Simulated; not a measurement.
**How a calculation on Y2O3 (Ia-3, 40 atoms in the cell) responds to its settings**

```yaml
crystal:
  lattice:
    - [-5.29866, 5.29866, 5.29866]
    - [5.29866, -5.29866, 5.29866]
    - [5.29866, 5.29866, -5.29866]
  atoms:
    - { symbol: Y, position: [0.50000, 0.50000, 0.50000] }
    - { symbol: Y, position: [0.50000, 0.00000, 0.00000] }
    - { symbol: Y, position: [0.00000, 0.00000, 0.50000] }
    - { symbol: Y, position: [0.00000, 0.50000, 0.00000] }
    - { symbol: Y, position: [0.25000, 0.71650, 0.46650] }
    - { symbol: Y, position: [0.75000, 0.78350, 0.03350] }
    - { symbol: Y, position: [0.46650, 0.25000, 0.71650] }
    - { symbol: Y, position: [0.03350, 0.75000, 0.78350] }
    - { symbol: Y, position: [0.71650, 0.46650, 0.25000] }
    - { symbol: Y, position: [0.78350, 0.03350, 0.75000] }
    - { symbol: Y, position: [0.75000, 0.28350, 0.53350] }
    - { symbol: Y, position: [0.25000, 0.21650, 0.96650] }
    - { symbol: Y, position: [0.53350, 0.75000, 0.28350] }
    - { symbol: Y, position: [0.96650, 0.25000, 0.21650] }
    - { symbol: Y, position: [0.28350, 0.53350, 0.75000] }
    - { symbol: Y, position: [0.21650, 0.96650, 0.25000] }
    - { symbol: O, position: [0.53610, 0.77370, 0.54340] }
    - { symbol: O, position: [0.73030, 0.99270, 0.95660] }
    - { symbol: O, position: [0.76970, 0.72630, 0.26240] }
    - { symbol: O, position: [0.96390, 0.50730, 0.23760] }
    - { symbol: O, position: [0.54340, 0.53610, 0.77370] }
    - { symbol: O, position: [0.95660, 0.73030, 0.99270] }
    - { symbol: O, position: [0.26240, 0.76970, 0.72630] }
    - { symbol: O, position: [0.23760, 0.96390, 0.50730] }
    - { symbol: O, position: [0.77370, 0.54340, 0.53610] }
    - { symbol: O, position: [0.99270, 0.95660, 0.73030] }
    - { symbol: O, position: [0.72630, 0.26240, 0.76970] }
    - { symbol: O, position: [0.50730, 0.23760, 0.96390] }
    - { symbol: O, position: [0.46390, 0.22630, 0.45660] }
    - { symbol: O, position: [0.26970, 0.00730, 0.04340] }
    - { symbol: O, position: [0.23030, 0.27370, 0.73760] }
    - { symbol: O, position: [0.03610, 0.49270, 0.76240] }
    - { symbol: O, position: [0.45660, 0.46390, 0.22630] }
    - { symbol: O, position: [0.04340, 0.26970, 0.00730] }
    - { symbol: O, position: [0.73760, 0.23030, 0.27370] }
    - { symbol: O, position: [0.76240, 0.03610, 0.49270] }
    - { symbol: O, position: [0.22630, 0.45660, 0.46390] }
    - { symbol: O, position: [0.00730, 0.04340, 0.26970] }
    - { symbol: O, position: [0.27370, 0.73760, 0.23030] }
    - { symbol: O, position: [0.49270, 0.76240, 0.03610] }
```

Base run A: the program with PBE, PAW files, self-consistent single point.

Its settings: basis.ecutwfc = 420 eV; kpoints.mp_grid.grid = 3 3 3; kpoints.mp_grid.shift = 0.5 0.5 0.5; hamiltonian.xc = pbe; hamiltonian.pseudopotentials = {kind: paw} (the program's default PAW files); scf.occupations.method = methfessel_paxton; scf.occupations.width = 0.1 eV.

The starting cell was generated: these elements placed on a structure prototype, without a prior relaxation; it need not be a known phase or ordering of this composition. Its lattice was rescaled by a random factor within 2.5 % of one. The program's pressure includes its estimate of the finite-basis (Pulay) stress. Another mesh or the band path of this cell gives a smaller gap, so this value is not converged in the mesh.

Runs:
- B: hamiltonian.xc: pbe → lda [LDA (PW92)]
- C: hamiltonian.xc: pbe → pbesol [PBEsol]
- D: hamiltonian.xc: pbe → rpbe [RPBE]
- E: hamiltonian.xc: pbe → revpbe [revPBE]
- F: hamiltonian.xc: pbe → blyp [BLYP]
- G: basis.ecutwfc: 420 eV → 500 eV; hamiltonian.xc: pbe → r2scan [r2SCAN]

```tsv
run	pressure (GPa)	largest force (eV/Å)	gap on the mesh (eV)
A	2.71	0.410	4.440
B	-5.93	0.440	4.260
C	-2.08	0.423	4.310
D	6.10	0.410	4.618
E	5.20	0.410	4.575
F	6.85	0.416	4.577
G	0.74	0.426	4.928
```

Run D against A: The pressure goes from 2.71 to 6.10 GPa, the largest force stays at 0.410 eV/Å and the gap on the mesh goes from 4.440 to 4.618 eV.

Run C against A: The pressure goes from 2.71 to -2.08 GPa, the largest force goes from 0.410 to 0.423 eV/Å and the gap on the mesh goes from 4.440 to 4.310 eV.

Run E against A: The pressure goes from 2.71 to 5.20 GPa, the largest force stays at 0.410 eV/Å and the gap on the mesh goes from 4.440 to 4.575 eV.

Keys are those of the program.
